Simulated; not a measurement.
BaF₂ (Fm-3m), PBEsol, rigid bands: band gap 6.83 eV, N_c = 8.60e18 cm⁻³ and N_v = 2.76e21 cm⁻³ at 300 K, conductivity masses of 0.491 mₑ (electrons) and 4.41 mₑ (holes). Take k_BT = 0.02585 eV.

A film of it is 3 nm thick. Estimate the confinement energies in an infinite well.

ħ²π²/(2m t²) = 0.376 eV·nm²/(m/mₑ × t²) gives 85.1 meV for electrons and 9.47 meV for holes, so the gap would widen to about 6.92 eV. Finite barriers and nonparabolic bands lower this, and with several valleys or bands the heaviest mass along the normal sets the lowest level, not this average.

What thermal injection velocity √(2k_BT/πm) limits a ballistic channel?

7.68e6 cm/s for electrons and 2.56e6 cm/s for holes, a ratio of √(m_h/m_e) = 3.00, for dilute carriers.

Find the intrinsic carrier density and the intrinsic Fermi level.

n_i = √(N_c N_v) exp(−E_g/2k_BT) = 1.54e20 × exp(−132.10) = 6.6e-38 cm⁻³. The level lies (k_BT/2) ln(N_v/N_c) = 75 meV from mid-gap (positive towards the conduction band). Each 0.1 eV added to the gap lowers n_i by a factor of 6.9.

Rigid, parabolic bands with the computed gap; masses take one relaxation time for all states. Spin-orbit coupling is left out; where it splits the top of the valence band, N_v and the p-type Seebeck coefficient come out somewhat high without it.
